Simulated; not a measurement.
Most stable of the computed structures of the (112) surface of germanium against the chemical potentials. Δμ(H) counts from half an H2 molecule at 0 K. Candidates: 1 pair of surface atoms bonded, H on every dangling bond (like top atoms buckled by 0.4 Å); 1 pair of surface atoms bonded, H on all but both atoms of one pair (paired Ge at depth 0.0 Å) [spin start, no net moment]; 1 pair of surface atoms bonded, H on 5 of 6 dangling bonds, none on a paired Ge at depth 0.0 Å (like top atoms buckled by 0.4 Å) [spin, 1.0 μB a cell]; 1 pair of surface atoms bonded, H on 5 of 6 dangling bonds, none on a one-bond Ge at depth 1.2 Å (like top atoms buckled by 0.4 Å) [spin, 1.0 μB a cell]; 1 pair of surface atoms bonded, no caps; unpaired: 0 pairs of surface atoms bonded, H on every dangling bond; 1 pair of surface atoms bonded, H on 5 of 6 dangling bonds, none on a one-bond Ge at depth 0.0 Å (like top atoms buckled by 0.4 Å) [spin, 1.0 μB a cell]. Reservoirs: Ge: germanium. These are constructed structures in small cells; real faces may alloy, dewet or reconstruct in larger ones, and not all known structures of the face are among them. Slabs of about 14 Å with all that they carry, Fermi-Dirac smearing of 0.025 eV. Bottom of the slabs: built like the top, H on every dangling bond, free. Relaxed from the named starts with such symmetry as they have, on meshes of like density; energies extrapolated to zero smearing; no spin-orbit coupling, no U. Spin-polarised runs, if any, are marked in brackets, and their order is one that fits the cell; the others ran without spin.

These are PBE (plane waves to 420 eV, PAW) values and carry that method's errors.

```csv
Δμ(H) (eV),lowest structure
-2.0,…
-1.5,…
-1.0,"1 pair of surface atoms bonded, no caps"
-0.5,…
0.0,"1 pair of surface atoms bonded, H on every dangling bond"
```

Q: Fill in the missing entries.

A: 
- -2.0, lowest structure: 1 pair of surface atoms bonded, no caps
- -1.5, lowest structure: 1 pair of surface atoms bonded, no caps
- -0.5, lowest structure: 1 pair of surface atoms bonded, no caps
